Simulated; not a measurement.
Si (diamond structure), cut as (111) film, 2 layers, monochloride, Cl-ended; geometry relaxed with PBE. The relaxation kept the symmetry of its start, so a lower minimum of less symmetry isn't excluded. The in-plane lattice is held at the bulk value. With PBE the gap on the k-mesh of the run is 1.26 eV. k-points: Γ-centred 8×8×1 mesh; occupations: Fermi-Dirac, 0.020 eV; spin polarisation not allowed. Scalar-relativistic, no spin-orbit coupling.

What gap does HSE06 give on the same geometry and mesh?

2.10 eV, wider by 0.84 eV.
